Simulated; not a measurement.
MoTe2 (2H layers), cell Te48Mo24, started from the crystal [in the run: it stayed crystalline; mean temperature 953 K (target 1010 K); under uneven stress (diagonal components 1.8 GPa apart); cell edges -1, +0, +1 % from the start crystal's]; MD at a mean temperature of 953 K and a mean pressure of 0.6 GPa, 3.3 ps sampled (in preparation the cell's angles were held), k-points: Γ only, no spin polarisation or spin-orbit coupling.

Prepared at the same level. The cell wasn't fully relaxed to the target pressure: the run's mean is 0.6 GPa. On the run's last frame a denser k-mesh moved the forces by 0.094 eV/Å rms, the static pressure by -0.22 GPa and the free energy by -9 meV/atom, which is about how far such values are converged. Warnings of the run: datasets by core, dispersion switch in reach, stress scf threshold loose, symmetry auto disabled.

Question: What coordination of Mo (bonds up to Mo-Te 3.58 Å); coordination of Te (bonds up to Mo-Te 3.58 Å) does PBE + D3(BJ), large-core Te give?

Answer: 
The coordination of Mo (bonds up to Mo-Te 3.58 Å) is 6.00 (6-fold 100 %) and the coordination of Te (bonds up to Mo-Te 3.58 Å) comes out as 3.00 (3-fold 100 %).
